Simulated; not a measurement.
Terminations of the (001) surface of zinc-blende InP, measured from the surface 'β2(2x4): two P dimers on top, one in the trench'. Atoms come from or go to: H: ½ H2(g), In: tetragonal indium, P: black phosphorus. ΔE is the energy of forming the row's surface from that one (negative: energy is gained from these elemental reservoirs; they can't both be in equilibrium with InP, so rows that add both In and P also gain the formation energy of bulk InP, -0.24 eV/atom here, and ΔE alone doesn't rank the surfaces' stability); the vacuum level's shift is aligned on the shared bottom. No zero-point or thermal terms. These are constructed structures in small cells; real faces may alloy, dewet or reconstruct in larger ones, and not all known structures of the face are among them. Slabs of about 13 Å, Fermi-Dirac smearing of 0.025 eV. Bottom of the slabs: anion dimers, one H a dimer. Relaxed from the named starts with such symmetry as they have, on meshes of like density; energies extrapolated to zero smearing; spin only where a row says so; no spin-orbit coupling, no U. Brackets mark spin-polarised runs, whose order is one that fits the cell. A dash marks a value that is undefined for that row (no clear gap, or no work function of a gapped slab) or was not read reliably on its mesh.

All values below come from PBE (plane waves to 420 eV, PAW).

| surface | atoms added per 1x1 | ΔE per 1x1 (eV) | slab gap (eV) | shift of the vacuum level (eV) | work function (eV) |
|---|---|---|---|---|---|
| (2x4) single P dimer on a full In plane | +0.25 In, -0.25 P | -0.01 | – | -0.54 | – |
| β(4x2): three In dimers (4 In–In bonds formed) | -0.5 P | 0.30 | – | -1.11 | – |
| α2(2x4): one P dimer on top, one in the trench | -0.25 P | ? | – | -0.46 | – |
| α(2x4): two P dimers and two In-In bonds | +0.25 In | -0.04 | – | -0.13 | – |
| (2x2) full plane of buckled P dimers (like top atoms buckled by 0.7 Å) | +0.25 In, +0.5 P | -0.06 | – | 0.07 | – |
| c(4x4): three mixed In-P ad-dimers on a full P plane (2 In–In, 2 P–P bonds formed) | +0.625 In, +0.875 P | -0.30 | 0.70 | -0.38 | – |
| (2x2) P dimers with two H each | +1 H, +0.25 In, +0.5 P | -0.14 | – | -2.00 | 2.45 |
| (2x2) P dimers with one H each | +0.5 H, +0.25 In, +0.5 P | -0.47 | – | -0.30 | – |
| (2x4) single In dimer on a full In plane | +0.5 In, -0.5 P | 0.08 | – | -1.14 | – |
| c(4x4): three P ad-dimers on a full P plane (8 P–P bonds formed) | +0.25 In, +1.25 P | -0.13 | 0.63 | 0.39 | – |
| β2(2x4): two P dimers on top, one in the trench | none | 0.00 | – | 0.00 | – |
| β(2x4): three P dimers | +0.25 In, +0.25 P | ? | – | 0.33 | – |

Q: Some entries are withheld; supply them.

A: 
- α2(2x4): one P dimer on top, one in the trench, ΔE per 1x1 (eV): 0.05
- β(2x4): three P dimers, ΔE per 1x1 (eV): -0.08
